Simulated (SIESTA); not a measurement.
Band structure of AuAl2 (P1, 3 atoms in the cell).

```yaml
crystal:
  lattice:
    - [0.00000, 3.00000, 3.00000]
    - [3.00000, 0.00000, 3.00000]
    - [3.00000, 3.00000, 0.00000]
  atoms:
    - { symbol: Al, position: [0.25701, 0.24589, 0.24321] }
    - { symbol: Al, position: [0.75180, 0.74539, 0.75208] }
    - { symbol: Au, position: [0.99119, 0.00872, 0.00470] }
```

Computed with GGA PBE, numerical atomic orbitals DZP, PseudoDojo PBE standard norm-conserving potentials (rewritten from UPF to PSML) in SIESTA.

Settings: XC.functional = GGA; XC.authors = PBE; potentials = PseudoDojo PBE standard; PAO.BasisSize = DZP; PAO.EnergyShift = 0.005 Ry; MeshCutoff = 400 Ry; kgrid.MonkhorstPack = 8 8 8; OccupationFunction = MP; OccupationMPOrder = 0; ElectronicTemperature = 100 meV; MaxSCFIterations = 150; SCF.Mixer.Method = Broyden; SCF.Mixer.Weight = 0.25; SCF.Mixer.History = 8.

The starting cell has typed, rounded lattice constants, without a prior relaxation at this level. Its atoms were displaced at random from the sites of space group no. 225. Spin-orbit coupling is off. Values carry the incompleteness of an atom-centred basis.

Levels in eV from the Fermi level, bands 10 to 15:
```tsv
point	10	11	12	13	14	15
Γ	-5.83	2.50	2.89	2.92	2.98	3.87
X	-5.53	-5.15	-2.08	-2.07	1.17	2.07
W	-5.36	-4.11	-4.04	-2.21	4.10	4.22
K	-5.67	-4.70	-3.43	-1.35	1.79	4.44
L	-5.72	-5.61	0.33	0.44	3.53	3.72
U	-5.69	-4.70	-3.45	-1.34	1.81	4.43
```

Bands cross the Fermi level along this path, so the cell is metallic at this level.

Higher empty bands are left out: an atom-centred basis made for the valence describes them poorly.
